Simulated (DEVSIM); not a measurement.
System: illuminated InP p-on-n cell, one wavelength, at 400 K.

```csv
layer (left to right),material,thickness (μm),Nd (cm⁻³),Na (cm⁻³),τn (s),τp (s),absorption coefficient (cm⁻¹)
1,InP,0.420,-,2.2e18,2e-9,1.3e-8,99000
2,InP,5.30,1.7e15,-,3.4e-8,3.4e-8,99000
```

Left contact: ohmic, minority electron recombination velocity 20 cm/s. Right contact: ohmic, minority hole recombination velocity 500 cm/s. Voltage is applied to the left contact. Recombination: SRH at mid-gap, radiative, Auger. Light enters at the left, 1.2e17 photons cm⁻² s⁻¹, one pass, no reflection. Mobility is μmin + (μ − μmin)/(1 + (N/Nref)^α).

This is a model device: material constants are rounded textbook-type values typed into the input, and sizes, dopings and lifetimes were drawn at random. Values at 300 K; Nc and Nv go as T^1.5, mobilities as T to minus their exponent, the gap by Varshni's rule with the affinity fixed.

```csv
parameter,InP
gap (eV),1.344
affinity (eV),4.38
permittivity,12.5
Nc (cm⁻³),5.7e17
Nv (cm⁻³),1.1e19
μn (cm²/Vs),5200
μp (cm²/Vs),170
"μn,min",400
"μp,min",10
"Nref,n",3e17
"Nref,p",4.9e17
αn,0.47
αp,0.62
T exponent of μn,2
T exponent of μp,2
B (cm³/s),1.2e-10
Cn (cm⁶/s),9e-31
Cp (cm⁶/s),9e-31
Varshni α (eV/K),0.000363
Varshni β (K),162
```

DEVSIM, 1D drift-diffusion, Boltzmann statistics, complete ionisation; no tunnelling, impact ionisation, image-force lowering or self-heating.

The doping Nd of layer 2 was swept, all else fixed.

```csv
doping Nd of layer 2 (cm^-3),largest power (mW/cm²),dark forward voltage at 1 A/cm² (V),open-circuit voltage (V),dark forward voltage at 100 A/cm² (V)
5.1e13,6.37,0.723,0.489,1.004
1.7e14,7.07,0.733,0.521,1.007
5.1e14,7.74,0.742,0.557,1.013
1.7e15,8.50,0.761,0.598,1.020
5.1e15,9.18,0.789,0.637,1.026
1.7e16,9.92,…,…,…
5.1e16,10.6,0.859,0.714,1.041
```

Task: Complete the blanks.

Result: 
- 1.7e16, dark forward voltage at 1 A/cm² (V): 0.825
- 1.7e16, open-circuit voltage (V): 0.678
- 1.7e16, dark forward voltage at 100 A/cm² (V): 1.032
